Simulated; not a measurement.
How far PBE and r2SCAN part for Ti3Al, pressure −2 GPa

The reference is Ti3Al (space group P6_3/mmc, No. 194; a = 5.755 Å, c = 4.655 Å).

(Cell as relaxed with PBE.)

Levels (PAW, earlier PAW set): PBE (420 eV, no spin-orbit coupling); r2SCAN (500 eV, no spin-orbit coupling).

Each level relaxes its own structure.

```tsv
base	PBE	r2SCAN
volume per atom	16.69 Å³	16.56 Å³
lattice parameter a	5.755 Å	5.747 Å
band gap	zero	zero
```

Perturbation: hydrostatic tension (pressure −2 GPa).

| quantity | PBE | r2SCAN |
|---|---|---|
| c/a ratio | 0.808 | ? |
| volume per atom | 17.00 Å³ | ? |

Task: Predict the r2SCAN column.

Result: 
- c/a ratio, r2SCAN: 0.805
- volume per atom, r2SCAN: 16.85 Å³

PBE's c/a ratio lies 0.003 above r2SCAN's; PBE's volume per atom lies 0.15 Å³ above r2SCAN's (0.9 %). Neither level is exact; r2SCAN is the comparison here, not a measurement.

Load acts through the strain it causes; cell and atoms are relaxed under it. No phonon test of stability was made. All final runs are without spin polarisation.
